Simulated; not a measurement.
We consider quartz-high SiO2 (high-temperature phase), described by PBE-D3(BJ) (plane waves, PAW).

Settings: plane-wave cutoff 520 eV, scalar-relativistic PAW data made under PBE.

Computed at the level's own relaxed cell.

Task: Give the computed equilibrium volume per atom, equilibrium lattice constant a and lattice parameter c.

Result: 
- equilibrium volume per atom = 13.83 Å³/atom
- equilibrium lattice constant a = 5.081 Å
- lattice parameter c = 5.569 Å

Note: symmetry holds this phase in the static calculation, where it need not be a minimum; held by symmetry at 0 K, a high-temperature phase can be a saddle point; the bulk modulus comes from volumes at which shape and atoms were relaxed.

The computed numbers hold no vibrational or temperature effects.

Cost on a shared machine: very roughly 12 core-minutes.
